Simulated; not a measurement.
A structure of La 8H (hchhhhhc) (a stacking that need not occur in nature) off equilibrium:

```
CELL_PARAMETERS angstrom
      3.74059     0.00000     0.00000
     -1.87030     3.23945     0.00000
      0.00000     0.00000    24.43346
ATOMIC_POSITIONS crystal
  La 0.00000 0.00000 0.00000
  La 0.66667 0.33333 0.12500
  La 0.33333 0.66667 0.25000
  La 0.66667 0.33333 0.37500
  La 0.33333 0.66667 0.50000
  La 0.66667 0.33333 0.62500
  La 0.33333 0.66667 0.75000
  La 0.66667 0.33333 0.87500
```

Level of theory: PBE (plane waves to 420 eV, PAW). Spin–orbit coupling is left out. Its k-point mesh 27×27×6, Fermi–Dirac width 0.1 eV.

Problem. What forces act on the atoms (eV/Å, in the order given), and what is the pressure?

Solution. 
```json
[
 {"atom": "La1", "Fx": "0.000", "Fy": "0.000", "Fz": "0.000"},
 {"atom": "La2", "Fx": "0.000", "Fy": "0.000", "Fz": "-0.001"},
 {"atom": "La3", "Fx": "0.000", "Fy": "0.000", "Fz": "-0.062"},
 {"atom": "La4", "Fx": "0.000", "Fy": "0.000", "Fz": "-0.005"},
 {"atom": "La5", "Fx": "0.000", "Fy": "0.000", "Fz": "0.000"},
 {"atom": "La6", "Fx": "0.000", "Fy": "0.000", "Fz": "0.005"},
 {"atom": "La7", "Fx": "0.000", "Fy": "0.000", "Fz": "0.062"},
 {"atom": "La8", "Fx": "0.000", "Fy": "0.000", "Fz": "0.001"}
]
```

Pressure: 0.36 GPa.
